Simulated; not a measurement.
Step 1 of the relaxation of Ta vacancy in epsilon TaN, charge 0: positions (Å) and forces (eV/Å). These are PBE, PAW (plane waves to 420 eV) values and carry that method's errors. 4×4×4 Γ-centred k-points, no spin polarisation. The relaxation began from host sites. No random moves were made, so the site's symmetry is held.

```
71
Lattice="10.4545 0.0000 0.0000 -5.2273 9.0539 0.0000 0.0000 0.0000 8.7642" Properties=species:S:1:pos:R:3:forces:R:3 pbc="T T T"
Ta     0.0000     3.0180     1.4607   -0.4412   -0.3159   -0.8404
Ta     2.6136     1.5090     1.4607   -0.0530   -0.5400   -0.8404
N     -1.0257     1.7765     0.0000   -0.1746    0.3024    0.0000
N      2.0513     0.0000     0.0000    0.3492    0.0000    0.0000
N      1.5880     2.7505     0.0000   -0.0142   -0.0246    0.0000
Ta     0.0000     0.0000     2.9214    0.0000    0.0000    0.9563
Ta     0.0000     3.0180     4.3821    0.0173    0.0833    0.0000
Ta     2.6136     1.5090     4.3821    0.0635    0.0566    0.0000
N     -1.0257     1.7765     2.9214    0.1345   -0.2330   -0.2586
N      2.0513     0.0000     2.9214   -0.2691    0.0000   -0.2586
N      1.5880     2.7505     2.9214    0.0492    0.0852    0.2561
Ta     0.0000     0.0000     5.8428    0.0000    0.0000   -0.9563
Ta     0.0000     3.0180     7.3035   -0.4412   -0.3159    0.8404
Ta     2.6136     1.5090     7.3035   -0.0530   -0.5400    0.8404
N     -1.0257     1.7765     5.8428    0.1345   -0.2330    0.2586
N      2.0513     0.0000     5.8428   -0.2691    0.0000    0.2586
N      1.5880     2.7505     5.8428    0.0492    0.0852   -0.2561
Ta    -2.6136     4.5270     0.0000    0.0912   -0.1579    0.0000
Ta    -2.6136     7.5449     1.4607   -0.0530    0.5400   -0.8404
Ta     0.0000     6.0359     1.4607    0.0000    0.0000   -0.0962
N     -3.6393     6.3035     0.0000   -0.0142    0.0246    0.0000
N     -0.5623     4.5270     0.0000    0.0232    0.2785    0.0000
N     -1.0257     7.2774     0.0000    0.2296   -0.1594    0.0000
Ta    -2.6136     4.5270     2.9214   -0.0408    0.0707    0.0206
Ta    -2.6136     7.5449     4.3821    0.0635   -0.0566    0.0000
Ta     0.0000     6.0359     4.3821    0.0000    0.0000    0.0000
N     -3.6393     6.3035     2.9214    0.0492   -0.0852    0.2561
N     -0.5623     4.5270     2.9214   -0.0031    0.0529    0.0506
N     -1.0257     7.2774     2.9214    0.0474   -0.0237    0.0506
Ta    -2.6136     4.5270     5.8428   -0.0408    0.0707   -0.0206
Ta    -2.6136     7.5449     7.3035   -0.0530    0.5400    0.8404
Ta     0.0000     6.0359     7.3035    0.0000    0.0000    0.0962
N     -3.6393     6.3035     5.8428    0.0492   -0.0852   -0.2561
N     -0.5623     4.5270     5.8428   -0.0031    0.0529   -0.0506
N     -1.0257     7.2774     5.8428    0.0474   -0.0237   -0.0506
Ta     5.2273     0.0000     0.0000   -0.1824    0.0000    0.0000
Ta     5.2273     3.0180     1.4607    0.0000    0.0000   -0.0962
Ta     7.8409     1.5090     1.4607    0.4942    0.2241   -0.8404
N      4.2016     1.7765     0.0000    0.2296    0.1594    0.0000
N      7.2786     0.0000     0.0000    0.0285    0.0000    0.0000
N      6.8152     2.7505     0.0000   -0.2528    0.1192    0.0000
Ta     5.2273     0.0000     2.9214    0.0817    0.0000    0.0206
Ta     5.2273     3.0180     4.3821    0.0000    0.0000    0.0000
Ta     7.8409     1.5090     4.3821   -0.0808    0.0267    0.0000
N      4.2016     1.7765     2.9214    0.0474    0.0237    0.0506
N      7.2786     0.0000     2.9214   -0.0984    0.0000    0.2561
N      6.8152     2.7505     2.9214   -0.0442    0.0292    0.0506
Ta     5.2273     0.0000     5.8428    0.0817    0.0000   -0.0206
Ta     5.2273     3.0180     7.3035    0.0000    0.0000    0.0962
Ta     7.8409     1.5090     7.3035    0.4942    0.2241    0.8404
N      4.2016     1.7765     5.8428    0.0474    0.0237   -0.0506
N      7.2786     0.0000     5.8428   -0.0984    0.0000   -0.2561
N      6.8152     2.7505     5.8428   -0.0442    0.0292   -0.0506
Ta     2.6136     4.5270     0.0000    0.0912    0.1579    0.0000
Ta     2.6136     7.5449     1.4607    0.4942   -0.2241   -0.8404
Ta     5.2273     6.0359     1.4607   -0.4412    0.3159   -0.8404
N      1.5880     6.3035     0.0000   -0.2528   -0.1192    0.0000
N      4.6650     4.5270     0.0000    0.0232   -0.2785    0.0000
N      4.2016     7.2774     0.0000   -0.1746   -0.3024    0.0000
Ta     2.6136     4.5270     2.9214   -0.0408   -0.0707    0.0206
Ta     2.6136     7.5449     4.3821   -0.0808   -0.0267    0.0000
Ta     5.2273     6.0359     4.3821    0.0173   -0.0833    0.0000
N      1.5880     6.3035     2.9214   -0.0442   -0.0292    0.0506
N      4.6650     4.5270     2.9214   -0.0031   -0.0529    0.0506
N      4.2016     7.2774     2.9214    0.1345    0.2330   -0.2586
Ta     2.6136     4.5270     5.8428   -0.0408   -0.0707   -0.0206
Ta     2.6136     7.5449     7.3035    0.4942   -0.2241    0.8404
Ta     5.2273     6.0359     7.3035   -0.4412    0.3159    0.8404
N      1.5880     6.3035     5.8428   -0.0442   -0.0292   -0.0506
N      4.6650     4.5270     5.8428   -0.0031   -0.0529   -0.0506
N      4.2016     7.2774     5.8428    0.1345    0.2330    0.2586
```

The cell's energy here lies 0.30 eV above the relaxed end, reached after 7 steps.
